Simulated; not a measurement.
Take CaSe in the rock salt structure (space group Fm-3m, No. 225; a = 5.9579 Å) as the base. Axes: x, y, z lie along the cube axes.

Level of theory: PBE, PAW, 420 eV (spin-orbit coupling left out).

Before the change:

- Shortest interatomic distance = 2.979 Å

Modification: tensile biaxial strain of 1.25 % in the plane normal to [111], as in epitaxy on a mismatched substrate; the out-of-plane cell vector and the atoms relax.

Question: Estimate the effect on the shortest interatomic distance, out-of-plane strain and energy relative to the base.

Answer: The shortest interatomic distance increases by 0.016 Å, from 2.979 Å to 2.995 Å; the out-of-plane strain is -0.89 %; the energy grows by 2.3 meV/atom.

No phonon test of stability was made.
